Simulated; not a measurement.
Consider GaAs in the zinc blende structure (space group F-43m, No. 216; a = 5.667 Å). Axes: x, y, z lie along the cube axes.

Structures relaxed with Kohn–Sham DFT with the r2SCAN functional, run with PAW and 500 eV plane waves, no spin-orbit coupling.

Base:

Simulated powder pattern, Cu Kα, λ = 1.54184 Å (kinematic, ideal powder, no thermal factors, no anomalous dispersion; the 14 strongest lines at most, above 2 %, up to 2θ = 90°):

| 2θ (°) | I/Imax (%) | hkl |
|---|---|---|
| 27.26 | 100 | (111) |
| 45.26 | 74 | (220) |
| 53.64 | 45 | (311) |
| 65.94 | 12 | (400) |
| 72.74 | 18 | (331) |
| 83.59 | 24 | (422) |
| 89.97 | 14 | (333) |

Perturbation: uniaxial strain ε_yy = −1.50 %, all other strain components held at zero; the atoms relax in the strained cell.

After the change:

Simulated powder pattern, Cu Kα, λ = 1.54184 Å (kinematic, ideal powder, no thermal factors, no anomalous dispersion; the 14 strongest lines at most, above 2 %, up to 2θ = 90°):

```
2θ (°)  d (Å)  I/Imax (%)    hkl
------  -----  ----------  -----
27.40   3.255         100  (111)
45.26   2.003          25  (202)
45.63   1.988          49  (220)
53.72   1.706          30  (311)
54.37   1.688          15  (131)
65.94   1.417         8.0  (400)
67.07   1.395         3.8  (040)
72.81   1.299         5.9  (313)
73.35   1.291          12  (331)
83.85   1.154          16  (422)
84.64   1.145         7.9  (242)
```

The indices refer to the base's conventional cell; one index is shown for lines that coincide. The space group is now I-4m2 (No. 119).

Stability against distortions was not tested.
